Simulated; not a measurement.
Computed with PBE (plane waves to 420 eV, PAW).

Host crystal: monolayer 1H MoS2, with a band gap (PBE, scalar-relativistic without spin-orbit coupling).

Planar average of the electrostatic potential across the slab, in eV from the highest filled level, for O on monolayer 1H MoS2, one in a 1x1 cell, started at the site 'top S':

```tsv
z (Å)	V (eV)
5.34	5.65
5.62	5.65
5.91	5.65
6.19	5.65
6.47	5.65
6.75	5.65
7.03	5.64
7.31	5.63
7.59	5.59
7.88	5.49
8.16	5.26
8.44	4.69
8.72	3.31
9.00	-0.19
9.28	-5.02
9.56	-7.37
9.84	-7.95
10.12	-7.28
10.41	-6.51
10.69	-10.42
10.97	-16.10
11.25	-18.63
11.53	-16.39
11.81	-10.98
12.09	-7.38
12.38	-8.11
12.66	-8.81
12.94	-8.46
13.22	-5.79
13.50	-0.67
13.78	0.28
14.06	-0.91
14.34	-0.25
14.62	2.88
14.91	6.75
15.19	7.95
15.47	8.28
15.75	8.39
16.03	8.42
16.31	8.43
16.59	8.43
16.88	8.43
17.16	8.43
17.44	8.43
17.72	8.43
18.00	8.43
18.28	8.43
18.56	8.43
```

Model: 4-atom slab, 6x6x1 mesh, Fermi-Dirac 0.01 eV, dipole correction, 1 atoms held, the rest relaxed; symmetry of the start imposed; spin-polarised, no spin-orbit, no U, no dispersion correction. The starting moment vanished. At the end it is bonded to S. In PBE it is, or lies within 0.03 eV of, the lowest of the starts that converged.

The surface cell has an area of 8.78 Å². What dipole along the normal does the step between the two vacuum levels imply?

the top vacuum level lies 2.78 eV above the bottom one; p = −ε₀ A ΔV (ε₀ = 0.005526 e/(V·Å)) gives -0.13 e·Å a cell.
